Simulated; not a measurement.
Start of a relaxation of (Sn)7/(GaSb)7 zinc blende (110) superlattice on GaSb (the substrate's cell is 0.3 % off cubic on its mesh, so the two in-plane strains differ):

```xyz
28
Lattice="4.3996 0.0000 0.0000 0.0000 6.2011 0.0000 0.0000 0.0000 32.6071" Properties=species:S:1:pos:R:3 pbc="T T T"
Sn     0.0000     0.0000     0.0000
Sn     2.1998     1.5503     0.0000
Sn     2.1998     3.1006     2.4583
Sn     0.0000     4.6508     2.4583
Sn     0.0000     0.0000     4.9167
Sn     2.1998     1.5503     4.9167
Sn     2.1998     3.1006     7.3750
Sn     0.0000     4.6508     7.3750
Sn     0.0000     0.0000     9.8334
Sn     2.1998     1.5503     9.8334
Sn     2.1998     3.1006    12.2917
Sn     0.0000     4.6508    12.2917
Sn     0.0000     0.0000    14.7501
Sn     2.1998     1.5503    14.7501
Ga     2.1998     3.1006    17.0792
Sb     0.0000     4.6508    17.0792
Ga     0.0000     0.0000    19.2790
Sb     2.1998     1.5503    19.2790
Ga     2.1998     3.1006    21.4788
Sb     0.0000     4.6508    21.4788
Ga     0.0000     0.0000    23.6786
Sb     2.1998     1.5503    23.6786
Ga     2.1998     3.1006    25.8784
Sb     0.0000     4.6508    25.8784
Ga     0.0000     0.0000    28.0782
Sb     2.1998     1.5503    28.0782
Ga     2.1998     3.1006    30.2781
Sb     0.0000     4.6508    30.2781
```

All values below come from PBE (plane waves to 420 eV, PAW). Scalar-relativistic, without spin–orbit coupling. Its k-point mesh 7×5×1, Fermi–Dirac width 0.01 eV.

Held fixed: cell quantities a, b, angles; free forces relaxed under 0.02 eV/Å.

Task: What does it relax into, and how much energy is released?

Result: The energy falls by 0.816 eV, and the end has space group Pmm2, which the start had and the run cannot lower.

```xyz
28
Lattice="4.3996 0.0000 0.0000 0.0000 6.2011 0.0000 0.0000 0.0000 32.8152" Properties=species:S:1:pos:R:3 pbc="T T T"
Sn     0.0000    -0.0626     0.0047
Sn     2.1998     1.6615    -0.1275
Sn     2.1998     2.9463     2.4124
Sn     0.0000     4.6716     2.4529
Sn     0.0000    -0.1266     4.9315
Sn     2.1998     1.5941     4.9216
Sn     2.1998     2.9689     7.4221
Sn     0.0000     4.6885     7.4221
Sn     0.0000    -0.1266     9.9127
Sn     2.1998     1.5941     9.9226
Sn     2.1998     2.9463    12.4317
Sn     0.0000     4.6716    12.3913
Sn     0.0000    -0.0626    14.8395
Sn     2.1998     1.6615    14.9717
Ga     2.1998     3.1159    17.2076
Sb     0.0000     4.6437    17.2828
Ga     0.0000     0.0556    19.4426
Sb     2.1998     1.5924    19.4236
Ga     2.1998     3.1371    21.6285
Sb     0.0000     4.6864    21.6290
Ga     0.0000     0.0364    23.8297
Sb     2.1998     1.5868    23.8297
Ga     2.1998     3.1371    26.0309
Sb     0.0000     4.6864    26.0303
Ga     0.0000     0.0556    28.2168
Sb     2.1998     1.5924    28.2358
Ga     2.1998     3.1159    30.4518
Sb     0.0000     4.6437    30.3765
```
